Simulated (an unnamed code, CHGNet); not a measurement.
## Equilibrium lattice constant a of antifluorite Rb2S at several levels of theory

No measured value is used here.

| level (code) | value (Å) |
|---|---|
| CHGNet 0.3.0 (CHGNet) | 7.818 |
| LDA (unnamed code) | 7.523 |
| PBE (unnamed code) | 7.833 |
| PBE-D4 (unnamed code) | (withheld) |
| HSE06 (unnamed code) | 7.782 |

Problem. Complete the blanks.

Solution. 
- PBE-D4 (unnamed code), value (Å): 7.767

Cutoffs and k meshes differ between the levels. The unnamed code's density-functional and Hartree–Fock values are scalar-relativistic unless marked +SOC, with PAW data made under PBE.

Machine-learned potentials (CHGNet 0.3.0) are trained on DFT data, which may include these solids.
